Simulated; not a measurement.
**PtSe2: pressure series**

The parent structure is PtSe2 in the CdI2 type structure (space group P-3m1, No. 164; layered).

Space group P-3m1 (No. 164); a = 3.739 Å, b = 3.739 Å, c = 4.630 Å, α = 90.00°, β = 90.00°, γ = 120.00°

| atom | site | symmetry | x | y | z |
|---|---|---|---|---|---|
| Pt | 1a | -3m. | 0.0000 | 0.0000 | 0.0000 |
| Se | 2d | 3m. | 0.3333 | 0.6667 | 0.2722 |

Cell and atoms are relaxed at each pressure.

The values are results of PBEsol-D3(BJ), scalar-relativistic without spin-orbit coupling, not measurements.

Candidates:
(a) pressure 0.7 GPa
(b) pressure −2 GPa
(c) pressure −1 GPa

Base values:

* **c/a ratio**: 1.238

Q: Order them by c/a ratio, lowest first.

A: (a) pressure 0.7 GPa (1.233), (c) pressure −1 GPa (1.247), (b) pressure −2 GPa (1.259)

Load acts through the strain it causes; cell and atoms are relaxed under it. No phonon test of stability was made. All final runs are without spin polarisation.
